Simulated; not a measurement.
Start from SnS2 in the CdI2 type structure (space group P-3m1, No. 164; a = 3.669 Å, c = 5.806 Å; layered, stacked along the Cartesian z axis). Axes: x lies along a and z along c of the hexagonal cell.

(Cell as relaxed with PBE-D3(BJ).)

Levels (PAW): PBE-D3(BJ) (420 eV, scalar-relativistic without spin-orbit coupling); r2SCAN+rVV10 (500 eV, no SOC).

Each level relaxes its own structure.

| base | PBE-D3(BJ) | r2SCAN+rVV10 |
|---|---|---|
| volume per atom | 22.57 Å³ | 23.07 Å³ |
| lattice parameter a | 6.934 bohr | 6.918 bohr |
| band gap | 1.27 eV | 1.76 eV |

Modification: uniaxial strain ε_zz = −4.68 %, all other strain components held at zero, atoms relaxed at fixed cell.

```csv
quantity,PBE-D3(BJ),r2SCAN+rVV10
smallest direct gap,1.39 eV,2.06 eV
band gap,0.95 eV,1.48 eV
gap character,"indirect, K–Γ (87 % along) → k = (0, 0.400, 1/3) in the run's primitive reciprocal basis","indirect, Γ → k = (0, 0.400, 1/3) in the run's primitive reciprocal basis"
shortest interatomic distance,4.871 bohr,4.850 bohr
energy relative to the base (free energy F),+5.6 meV/atom,+5.6 meV/atom
```

PBE-D3(BJ)'s smallest direct gap lies 0.67 eV below r2SCAN+rVV10's; PBE-D3(BJ)'s band gap lies 0.536 eV below r2SCAN+rVV10's; both gaps are indirect with the conduction-band minimum at the same k-point, and only the place of the valence-band maximum differs (near Γ with PBE-D3(BJ), at Γ with r2SCAN+rVV10); PBE-D3(BJ)'s shortest interatomic distance lies 0.021 bohr above r2SCAN+rVV10's (0.4 %); the two agree on the energy relative to the base. Neither level is exact; r2SCAN+rVV10 is the comparison here, not a measurement.

No phonon test of stability was made.
